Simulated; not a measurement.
NaCl: response to strain

Start from NaCl in the rock salt structure (space group Fm-3m, No. 225; a = 5.6015 Å). Axes: x, y, z lie along the cube axes.

Strains are applied to the cell and any free atomic positions relax; under biaxial strain the out-of-plane vector relaxes too.

Level of theory: plane-wave PAW DFT at the PBEsol level (unnamed code 420 eV), no SOC.

Notes on the quantities. pressure: mean of the normal stresses, compression positive.

| variant | band gap | volume per atom | pressure |
|---|---|---|---|
| base | 5.01 eV | 21.97 Å³ | 0.01 GPa |
| biaxial strain −2.50 %, plane normal [111], relaxed out of plane | 5.04 eV | 21.33 Å³ | 0.82 GPa |
| biaxial strain −2.08 %, plane normal [111], relaxed out of plane | 5.04 eV | 21.44 Å³ | 0.67 GPa |
| biaxial strain −1.67 %, plane normal [111], relaxed out of plane | 5.04 eV | 21.54 Å³ | 0.53 GPa |
| biaxial strain −0.83 %, plane normal [111], relaxed out of plane | 5.03 eV | 21.76 Å³ | 0.26 GPa |
| biaxial strain −0.42 %, plane normal [111], relaxed out of plane | 5.02 eV | 21.87 Å³ | 0.13 GPa |
| biaxial strain +0.42 %, plane normal [111], relaxed out of plane | 4.97 eV | 22.08 Å³ | -0.12 GPa |
| biaxial strain +0.83 %, plane normal [111], relaxed out of plane | 4.94 eV | 22.18 Å³ | -0.24 GPa |
| biaxial strain +1.67 %, plane normal [111], relaxed out of plane | 4.86 eV | 22.39 Å³ | -0.46 GPa |
| biaxial strain +2.50 %, plane normal [111], relaxed out of plane | (withheld) | (withheld) | (withheld) |

Q: Some entries are withheld; estimate them.

A: 
- biaxial strain +2.50 %, plane normal [111], relaxed out of plane, band gap: 4.79 eV
- biaxial strain +2.50 %, plane normal [111], relaxed out of plane, volume per atom: 22.59 Å³
- biaxial strain +2.50 %, plane normal [111], relaxed out of plane, pressure: -0.68 GPa

Whether these cells are dynamically stable was not tested.
